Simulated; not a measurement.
# Effect of biaxial strain +1.14 %, plane normal [001], relaxed out of plane on SiO2

Start from SiO2 (space group P4_12_12, No. 92; a = 5.083 Å, c = 7.098 Å). Axes: x, y, z lie along a, b, c of the conventional cell.

It is then changed as follows: biaxial strain +1.14 %, plane normal [001], relaxed out of plane (Cartesian); in-plane vectors clamped, the third vector and the atoms free.

All numbers come from PBE, PAW, 420 eV (without spin-orbit coupling), earlier PAW set. Γ-centred 5×5×4 mesh, Fermi–Dirac width 0.05 eV.

The volume per atom rises by 0.40 Å³ to 15.68 Å³ and the space group remains P4_12_12 (No. 92). The shortest interatomic distance stays 162.5 pm and the pressure (mean of the normal stresses, compression positive) goes from zero to -0.44 GPa. The band gap shrinks by 0.054 eV to 5.46 eV and the gap character stays direct at Γ. The width of the top valence band increases by 0.02 eV to 0.66 eV and the electron mass (principal values) changes from 0.54 mₑ (at Γ) to 0.55 mₑ (at Γ). The hole mass (principal values) goes from 1.7, 1.9, 1.9 mₑ (at Γ) to 1.6, 1.8, 1.8 mₑ (at Γ) and the valence-band top at Γ (three highest levels, from the VBM) becomes 0.00, -0.23, -0.23 eV (base: 0.00, -0.25, -0.25 eV). The out-of-plane strain is +0.29 % and the ratio −ε⊥/ε∥ amounts to -0.26. The mean in-plane stress (compression positive) comes out as -0.7 GPa.

Effective masses come from finite differences of ±0.01 Å⁻¹. One number stands for values within 4 % of each other. Whether these cells are dynamically stable was not tested.
